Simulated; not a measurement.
Base system: Sr$_{2}$CrOsO$_{6}$ (space group R-3, No. 148; a = 5.481 Å, c = 13.324 Å (hexagonal axes); antiferromagnetic (moments cancel)).

Level of theory: PBEsol (PAW, no SOC).

Base values:

```
Property              Result
-------------------  -------
Largest site moment  1.86 μB
Lattice parameter a  5.481 Å
```

One thing is altered: a hydrostatic pressure of 3 GPa.

Problem. What does the calculation give for the largest site moment, lattice parameter a and mean gap deformation potential ΔEg/Δln V after the change?

Solution. The largest site moment is nearly the same (1.86 μB against 1.83 μB); the lattice parameter a decreases by 0.027 Å to 5.454 Å; the mean gap deformation potential ΔEg/Δln V comes out as +1.4 eV.

The magnetic state is the one reached from the starting moments; the real material's order can differ, and small cells can't hold many antiferromagnetic ones. With Os present, leaving out spin-orbit coupling can change the band edges. Load acts through the strain it causes; cell and atoms are relaxed under it. Stability against distortions was not tested. Starting moments died away, wholly or in part, for the base; another magnetic solution may exist. No Hubbard U is applied. A gap here joins edges of opposite spin (a spin-flip gap).
